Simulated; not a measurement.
Carrier properties of ZnS under load (space group P6_3mc)

Data:

```yaml
crystal:
  lattice:
    - [3.69619, 0.00000, 0.00000]
    - [-1.84809, 3.20099, 0.00000]
    - [0.00000, 0.00000, 6.08435]
  atoms:
    - { symbol: Zn, position: [0.33333, 0.66667, 0.00091] }
    - { symbol: Zn, position: [0.66667, 0.33333, 0.50091] }
    - { symbol: S, position: [0.33333, 0.66667, 0.37409] }
    - { symbol: S, position: [0.66667, 0.33333, 0.87409] }
```

Computed with PBE with spin-orbit coupling, rigid bands (plane waves, PAW). Condition of this run: hydrostatic pressure of 6 GPa (compression positive) (the target of the relaxation). Geometry: cell and atoms relaxed with PBEsol, then loaded as said.

| Quantity | Value |
|---|---|
| band gap | 2.57 eV |
| electron conductivity mass (300 K, dilute) | 0.22 (x), 0.22 (y), 0.181 (z) mₑ |
| hole conductivity mass (300 K, dilute) | 0.96 (x), 0.96 (y), 1.45 (z) mₑ |
| effective density of states N_c (300 K) | 2.3e18 cm⁻³ |
| effective density of states N_v (300 K) | 3.2e19 cm⁻³ |
| density-of-states mass, electrons | 0.20 mₑ |
| density-of-states mass, holes | 1.18 mₑ |
| Seebeck coefficient, n-type 1e19 cm⁻³, 300 K | -116 μV/K |
| Seebeck coefficient, p-type 1e19 cm⁻³, 300 K | 351 μV/K |

Rigid bands; masses and Seebeck coefficients take one relaxation time τ for all states and one kind of carrier; polarons and phonon drag are left out. Geometry: cell and atoms relaxed with PBEsol.

ZnS under load (space group P6_3mc) is not the form stable at room temperature and pressure; it is a metastable, high-pressure, high- or low-temperature or hypothetical form.
